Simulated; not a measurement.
Candidates (primitive cells; geometry: cell and atoms relaxed with PBEsol):
A. SrTiO3 (Pm-3m), a = b = c = 3.891 Å, α = β = γ = 90.00°
B. Ca3PN (Pm-3m), a = 4.6627 Å, b = 4.6627 Å, c = 4.6627 Å, α = 90.00°, β = 90.00°, γ = 90.00°
C. RbCaH$_{3}$ (Pm-3m), a = b = c = 4.4717 Å, α = β = γ = 90.00°

Question: Rank these by electron conductivity mass (lowest first), as r2SCAN, rigid bands gives it.

Answer: B (0.39 mₑ), C (0.52 mₑ), A (0.68 mₑ)

Masses are for dilute carriers at 300 K, harmonic means over directions unless an axis is named. Spin-orbit coupling is left out.

Formula and space group known from diffraction (Crystallography Open Database), not checked to be the room-temperature form: Ca3PN (Pm-3m), RbCaH3 (Pm-3m).
